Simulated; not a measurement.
The parent structure is CrPdO₂ (space group R-3m, No. 166; ferromagnetic; a cell from a computed database, its experimental status unchecked).

```
CrPdO2
1.0
    1.47363     0.85080     5.97185
   -1.47363     0.85080     5.97185
    0.00000    -1.70161     5.97185
Cr Pd O
1 1 2
Cartesian
  0.00000   0.00000   8.95778
  0.00000   0.00000   0.00000
  0.00000   0.00000  15.92930
  0.00000   0.00000   1.98626
```

All numbers come from PBEsol+U (U_eff on d states: Cr 3.70 eV), no SOC.

For the base:

```
Quantity           Result
---------------  --------
Volume per atom  11.23 Å³
Band gap             zero
```

The change: the non-magnetic state is imposed and the cell is relaxed again.

### Question
What happens to the volume per atom, energy relative to the base and band gap?

### Answer
The volume per atom drops by 1.17 Å³ to 10.06 Å³; the energy rises by 0.65 eV/atom (to 0.01 eV only: unlike meshes or grids); the band gap stays zero.

Other magnetic orders, which the real material may have, were not ruled out. The k-meshes were 17×17×17 for the base and 18×18×18 for the non-magnetic state. Relaxations started from symmetric cells, and stability against distortions was not tested. Spin-polarised in the final run: base; the other runs are not.
